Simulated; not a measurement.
Consider GaSb in the zinc blende structure (space group F-43m, No. 216; a = 6.2141 Å).

Calculations: PBE/PAW, without spin-orbit coupling, earlier PAW set.

For the base:

```
Item                   Value
-------------------  -------
Lattice parameter a  6.214 Å
```

Modification: every Sb is replaced by N; the structure is relaxed again.

Tabulated Pauling electronegativity and covalent radius: Sb 2.05, 1.39 Å; N 3.04, 0.71 Å.

Task: What is the hole mass after the change?

Result: The hole mass (degenerate bands, along [100]) is 0.15, 0.90, 0.90 mₑ (at Γ).

Task: Predict the new lattice parameter a.

Result: The lattice parameter a falls by 1.665 Å, from 6.214 Å to 4.549 Å.

Task: What is the electron mass after the change?

Result: The electron mass amounts to 0.14 mₑ (at Γ).

With Sb present, leaving out spin-orbit coupling can change the band edges. PBE gives GaSb no band gap here, though real GaSb is a semiconductor, so masses are given for GaN only. They belong to the bands next to its band gap. Masses are band curvatures over ±0.01 Å⁻¹ around the edge. Whether these cells are dynamically stable was not tested. The final runs are not spin-polarised. This is not the structure that GaN has at room temperature and ambient pressure.
